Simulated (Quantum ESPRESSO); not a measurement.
Worked example: self-consistent single point of MnO (Fm-3m, 4 atoms in the cell) in Quantum ESPRESSO

Method of the run: PBE+U, SSSP 1.1.2 efficiency (PBE) pseudopotentials (plane waves; Quantum ESPRESSO).

Input as run:

```fortran
&CONTROL
 calculation = 'scf'
 prefix = 'pwscf'
 outdir = './tmp'
 pseudo_dir = './'
 tprnfor = .true.
 tstress = .true.
/
&SYSTEM
 ibrav = 0
 nat = 4
 ntyp = 3
 ecutwfc = 55
 ecutrho = 440
 occupations = 'smearing'
 smearing = 'fermi-dirac'
 degauss = 0.00147
 nspin = 2
 starting_magnetization(1) = 0.333
 starting_magnetization(2) = -0.333
/
&ELECTRONS
 conv_thr = 1.0e-11
 mixing_beta = 0.3
/
ATOMIC_SPECIES
Mn1   54.9380  mn_pbe_v1.5.uspp.F.UPF
Mn2   54.9380  mn_pbe_v1.5.uspp.F.UPF
O     15.9990  O.pbe-n-kjpaw_psl.0.1.UPF
ATOMIC_POSITIONS {angstrom}
Mn1   0.0000000000    0.0000000000    0.0000000000
Mn2   4.4972760000    4.4972760000    4.4972760000
O     2.2486380000    2.2486380000    2.2486380000
O     6.7459140000    6.7459140000    6.7459140000
K_POINTS {automatic}
5 5 5  1 1 1
CELL_PARAMETERS {angstrom}
   4.4972760000     2.2486380000     2.2486380000
   2.2486380000     4.4972760000     2.2486380000
   2.2486380000     2.2486380000     4.4972760000
HUBBARD {atomic}
U Mn1-3d 3.9
U Mn2-3d 3.9
```

The program printed (abridged):

```
     file O.pbe-n-kjpaw_psl.0.1.UPF: wavefunction(s)  2P renormalized
     Message from routine setup:
     using ibrav=0 with symmetry is DISCOURAGED, use correct ibrav instead
     G-vector sticks info
     --------------------
     sticks:   dense  smooth     PW     G-vecs:    dense   smooth      PW
     Sum        2095    1045    331                47939    16817    3009

     bravais-lattice index     =            0
     lattice parameter (alat)  =      10.4086  a.u.
     unit-cell volume          =     306.9130 (a.u.)^3
     number of atoms/cell      =            4
     number of atomic types    =            3
     number of electrons       =        42.00
     number of Kohn-Sham states=           25
     kinetic-energy cutoff     =      55.0000  Ry
     charge density cutoff     =     440.0000  Ry
     scf convergence threshold =      1.0E-11
     mixing beta               =       0.3000
     number of iterations used =            8  plain     mixing
     Exchange-correlation= SLA  PW   PBX  PBC
                           (   1   4   3   4   0   0   0)
     Hubbard projectors: atomic
     Hubbard parameters of DFT+U (Dudarev formulation) in eV:
     U(Mn1-3d) =  3.9000
     U(Mn2-3d) =  3.9000

     crystal axes: (cart. coord. in units of alat)
               a(1) = (   0.816497   0.408248   0.408248 )
               a(2) = (   0.408248   0.816497   0.408248 )
               a(3) = (   0.408248   0.408248   0.816497 )

     reciprocal axes: (cart. coord. in units 2 pi/alat)
               b(1) = (  1.837117 -0.612372 -0.612372 )
               b(2) = ( -0.612372  1.837117 -0.612372 )
               b(3) = ( -0.612372 -0.612372  1.837117 )

     ./mn_pbe_v1.5.uspp.F.UPF
     Pseudo is Ultrasoft + core correction, Zval = 15.0
     Using radial grid of  859 points,  6 beta functions with:
     Q(r) pseudized with  8 coefficients,  rinner =    0.950   0.950   0.950
   [... lines left out ...]
        k(    3) = (   0.4286607   0.4286607  -1.0410331), wk =   0.0480000
   [... 16 lines left out ...]

     Dense  grid:    47939 G-vectors     FFT dimensions: (  72,  72,  72)

     Smooth grid:    16817 G-vectors     FFT dimensions: (  50,  50,  50)

     Initial potential from superposition of free atoms

     starting charge      40.9998, renormalised to      42.0000

     STARTING HUBBARD OCCUPATIONS:

     =================== HUBBARD OCCUPATIONS ===================
     ------------------------ ATOM    1 ------------------------
     Tr[ns(  1)] (up, down, total) =   5.00000  0.00000  5.00000
     Atomic magnetic moment for atom   1 =   5.00000
     SPIN  1
     eigenvalues:
       1.000  1.000  1.000  1.000  1.000
     SPIN  2
     eigenvalues:
       0.000  0.000  0.000  0.000  0.000
     ------------------------ ATOM    2 ------------------------
     Tr[ns(  2)] (up, down, total) =   0.00000  5.00000  5.00000
     Atomic magnetic moment for atom   2 =  -5.00000
     SPIN  1
     eigenvalues:
       0.000  0.000  0.000  0.000  0.000
     SPIN  2
     eigenvalues:
       1.000  1.000  1.000  1.000  1.000

     Number of occupied Hubbard levels =   10.0000

     Atomic wfc used for Hubbard projectors are NOT orthogonalized
     Self-consistent Calculation

     iteration #  1     ecut=    55.00 Ry     beta= 0.30
     Davidson diagonalization with overlap
     ethr =  1.00E-02,  avg # of iterations =  2.4

     =================== HUBBARD OCCUPATIONS ===================
     ------------------------ ATOM    1 ------------------------
     Tr[ns(  1)] (up, down, total) =   4.94291  0.27194  5.21484
     Atomic magnetic moment for atom   1 =   4.67097
     SPIN  1
     eigenvalues:
       0.986  0.987  0.987  0.992  0.992
     SPIN  2
     eigenvalues:
       0.034  0.034  0.035  0.085  0.085
     ------------------------ ATOM    2 ------------------------
     Tr[ns(  2)] (up, down, total) =   0.27193  4.94277  5.21470
     Atomic magnetic moment for atom   2 =  -4.67084
     SPIN  1
     eigenvalues:
       0.034  0.034  0.035  0.085  0.085
     SPIN  2
     eigenvalues:
       0.986  0.987  0.987  0.992  0.992

     Number of occupied Hubbard levels =   10.4295

     total energy              =    -505.44254715 Ry
     estimated scf accuracy    <       1.23697991 Ry

   [... lines left out ...]
     absolute magnetization    =     9.52 Bohr mag/cell

   [... 12 blocks of this kind left out ...]

     iteration # 16     ecut=    55.00 Ry     beta= 0.30
     Davidson diagonalization with overlap
     ethr =  4.83E-13,  avg # of iterations =  1.0

     negative rho (up, down):  3.760E-04 3.760E-04

     total energy              =    -505.70198718 Ry
     estimated scf accuracy    <          9.1E-11 Ry

     total magnetization       =     0.00 Bohr mag/cell
     absolute magnetization    =     9.51 Bohr mag/cell

     iteration # 17     ecut=    55.00 Ry     beta= 0.30
     Davidson diagonalization with overlap
     ethr =  2.18E-13,  avg # of iterations =  2.2

     negative rho (up, down):  3.760E-04 3.760E-04

     Magnetic moment per site  (integrated on atomic sphere of radius R)
     atom   1 (R=0.168)  charge= 12.6059  magn=  4.2736
     atom   2 (R=0.168)  charge= 12.6059  magn= -4.2736
     atom   3 (R=0.168)  charge=  6.0099  magn=  0.0000
     atom   4 (R=0.168)  charge=  6.0099  magn=  0.0000
     End of self-consistent calculation

     =================== HUBBARD OCCUPATIONS ===================
     ------------------------ ATOM    1 ------------------------
     Tr[ns(  1)] (up, down, total) =   4.98749  0.45566  5.44315
     Atomic magnetic moment for atom   1 =   4.53184
     SPIN  1
     eigenvalues:
       0.997  0.997  0.998  0.998  0.998
     SPIN  2
     eigenvalues:
       0.049  0.050  0.050  0.153  0.153
     ------------------------ ATOM    2 ------------------------
     Tr[ns(  2)] (up, down, total) =   0.45566  4.98749  5.44315
     Atomic magnetic moment for atom   2 =  -4.53184
     SPIN  1
     eigenvalues:
       0.049  0.050  0.050  0.153  0.153
     SPIN  2
     eigenvalues:
       0.997  0.997  0.998  0.998  0.998

     Number of occupied Hubbard levels =   10.8863

 ------ SPIN UP ------------

          k = 0.0612 0.0612 0.0612 (  2117 PWs)   bands (ev):

   -69.2743 -64.0618 -38.0265 -37.9976 -37.9976 -32.9268 -32.9001 -32.9001
    -6.7500  -5.8646   4.8140   6.3336   6.3336   7.8520   7.8520   8.5858
     9.4804   9.5433   9.5433  10.7703  10.7703  12.9539  15.7451  15.8519
    15.8519

          k =-0.0612-0.0612 0.4287 (  2103 PWs)   bands (ev):

   -69.2727 -64.0606 -38.0241 -38.0118 -38.0011 -32.9245 -32.9180 -32.9045
    -6.4771  -5.8847   5.3240   6.2814   6.5172   6.9382   7.6264   8.2188
     8.7599   9.4786   9.6119  10.4338  10.6938  14.6318  15.5490  15.9502
    16.0734

   [... 17 blocks of this kind left out ...]

 ------ SPIN DOWN ----------

          k = 0.0612 0.0612 0.0612 (  2117 PWs)   bands (ev):

   -69.2743 -64.0618 -38.0265 -37.9976 -37.9976 -32.9268 -32.9001 -32.9001
    -6.7500  -5.8646   4.8140   6.3336   6.3336   7.8520   7.8520   8.5858
     9.4804   9.5433   9.5433  10.7703  10.7703  12.9539  15.7451  15.8519
    15.8519

          k =-0.0612-0.0612 0.4287 (  2103 PWs)   bands (ev):

   -69.2727 -64.0606 -38.0241 -38.0118 -38.0011 -32.9245 -32.9180 -32.9045
    -6.4771  -5.8847   5.3240   6.2814   6.5172   6.9382   7.6264   8.2188
     8.7599   9.4786   9.6119  10.4338  10.6938  14.6318  15.5490  15.9502
    16.0734

   [... lines left out ...]
     the Fermi energy is    12.0273 ev
!    total energy              =    -505.70198718 Ry
   [... lines left out ...]
     smearing contrib. (-TS)   =       0.00000000 Ry
     internal energy E=F+TS    =    -505.70198718 Ry

     The total energy is F=E-TS. E is the sum of the following terms:
     one-electron contribution =    -223.93617450 Ry
     hartree contribution      =     133.48175898 Ry
     xc contribution           =     -68.55907176 Ry
     ewald contribution        =    -327.77108032 Ry
     Hubbard energy            =       0.11862611 Ry
     one-center paw contrib.   =     -19.03604569 Ry

     total magnetization       =     0.00 Bohr mag/cell
     absolute magnetization    =     9.51 Bohr mag/cell

     convergence has been achieved in  17 iterations

     negative rho (up, down):  3.760E-04 3.760E-04

     Forces acting on atoms (cartesian axes, Ry/au):

     atom    1 type  1   force =     0.00000000    0.00000000    0.00000000
   [... zero for the other atoms too ...]

     Total force =     0.000000     Total SCF correction =     0.000000
     SCF correction compared to forces is large: reduce conv_thr to get better values

     negative rho (up, down):  3.760E-04 3.760E-04
          total   stress  (Ry/bohr**3)                   (kbar)     P=       39.39
   0.00026776  -0.00006517  -0.00006517           39.39       -9.59       -9.59
  -0.00006517   0.00026776  -0.00006517           -9.59       39.39       -9.59
  -0.00006517  -0.00006517   0.00026776           -9.59       -9.59       39.39

   JOB DONE.
```

The run converged in 17 iterations.

The starting cell has typed, rounded lattice constants, without a prior relaxation at this level. Its lattice was rescaled by a random factor within 2.5 % of one. The magnetic order is the one reached from the typed start; others were not searched systematically. With U or open f shells several self-consistent states can exist. With a pressure of about 4 GPa the cell is away from its equilibrium volume at this level. The off-diagonal (shear) stresses printed above shouldn't be relied on: they have a known fault in this code with PAW files, such as the one used here for O.

Cost on one core of a shared machine: roughly 3 min.
